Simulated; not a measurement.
# Stackings of GaN-ML on MoS2

Shifts are of the upper layer in fractions of its own cell; each row is held in its registry by symmetry or ends near it. The vacuum step is the top level less the bottom one. Sheets (MoS2 trigonal-prismatic (1H); the planes next to the gap being S below and Ga/N above; GaN-ML a predicted or substrate-bound sheet, here free; layers strained to one cell).

Values marked by level come from PBE+D3(BJ) (plane waves to 420 eV, PAW); PBE (plane waves to 420 eV, PAW); r2SCAN (plane waves to 500 eV, PAW). Geometries and values that name no level are of the first. No spin–orbit coupling; the runs are not spin-polarised; PBE gaps are too small against experiment. A dipole correction is on.

```tsv
registry and contact	space group	spacing (Å)	energy over the lowest (meV/Å²)	vacuum step (eV)	PBE gap (eV)
antiparallel, no shift; facing Ga atop S	P3m1	3.05	0.0	+0.21	1.08
antiparallel, shifted by (1/3,2/3); facing N atop S	P3m1	3.51	[?]	-0.18	1.37
antiparallel, shifted by (2/3,1/3); facing atoms over hollows or bridges	P3m1	3.09	2.0	-0.22	1.45
parallel, shifted by (2/3,1/3); facing atoms over hollows or bridges	P3m1	3.09	2.2	-0.13	1.39
```

Task: Fill in the missing entries.

Result: 
- antiparallel, shifted by (1/3,2/3); facing N atop S, energy over the lowest (meV/Å²): 9.6
